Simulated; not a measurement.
Start from BN in the zinc blende structure (space group F-43m, No. 216; a = 3.606 Å). Axes: x, y, z lie along the cube axes.

All numbers come from plane-wave PAW DFT at the PBEsol level (unnamed code 420 eV), no spin-orbit coupling.

Base values:

- Band gap: 4.30 eV
- Shortest interatomic distance: 1.561 Å

One thing is altered: uniaxial strain ε_zz = −1.50 %, all other strain components held at zero, atoms relaxed at fixed cell.

Predict the new band gap, hole mass, stress, energy relative to the base and shortest interatomic distance.

The band gap decreases by 0.26 eV to 4.04 eV; the hole mass is 0.51 mₑ (at Γ); the stress (xx, yy, zz, yz, xz, xy; compression positive) comes out as (2.93, 2.93, 12.08, 0.00, 0.00, 0.00) GPa; the energy goes up by 3.3 meV/atom; the shortest interatomic distance drops by 0.0078 Å, from 1.561 Å to 1.554 Å.

Effective masses come from finite differences of ±0.01 Å⁻¹. No phonon test of stability was made.
